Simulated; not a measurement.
# AlP under load (space group I-4m2): band-edge transport data

Consider the following.

```
CELL_PARAMETERS angstrom
      0.00000     2.70601     2.76504
      2.70601     0.00000     2.76504
      2.70601     2.70601     0.00000
ATOMIC_POSITIONS crystal
  Al 0.00000 0.00000 0.00000
  P  0.25000 0.25000 0.25000
```

Calculation: PBE with spin-orbit coupling, rigid bands (plane waves, PAW). Condition of this run: biaxial stress in (001) of 1.4 GPa (compression positive) (the target of the relaxation). How the cell was made: cell and atoms relaxed with PBEsol, then loaded as said.

```
Item                                                                                                                                                               Value
---------------------------------------------------------------------------------------------------------------------------------------  -------------------------------
band gap                                                                                                                                                         1.48 eV
electron conductivity mass (300 K, dilute)                                                                                               0.40 (x), 0.40 (y), 0.27 (z) mₑ
hole conductivity mass (300 K, dilute)                                                                                                   0.57 (x), 0.57 (y), 0.73 (z) mₑ
effective density of states N_c (300 K)                                                                                                                      1.2e19 cm⁻³
effective density of states N_v (300 K)                                                                                                                      3.0e19 cm⁻³
density-of-states mass, electrons                                                                                                                                0.61 mₑ
density-of-states mass, holes                                                                                                                                    1.13 mₑ
Seebeck coefficient, n-type 1e19 cm⁻³, 300 K                                                                                                                   -237 μV/K
best n-type power factor at 300 K for τ = 10 fs (best axis; densities from 1e16 to 1e21 cm⁻³ tried, whether or not they can be reached)      7.0 μW/(cm·K²) at 3e19 cm⁻³
Seebeck coefficient, p-type 1e19 cm⁻³, 300 K                                                                                                                    363 μV/K
best p-type power factor at 300 K for τ = 10 fs (best axis; densities from 1e16 to 1e21 cm⁻³ tried, whether or not they can be reached)     18.5 μW/(cm·K²) at 3e20 cm⁻³
```

Rigid bands; masses and Seebeck coefficients take one relaxation time τ for all states and one kind of carrier; polarons and phonon drag are left out. Geometry: cell and atoms relaxed with PBEsol.
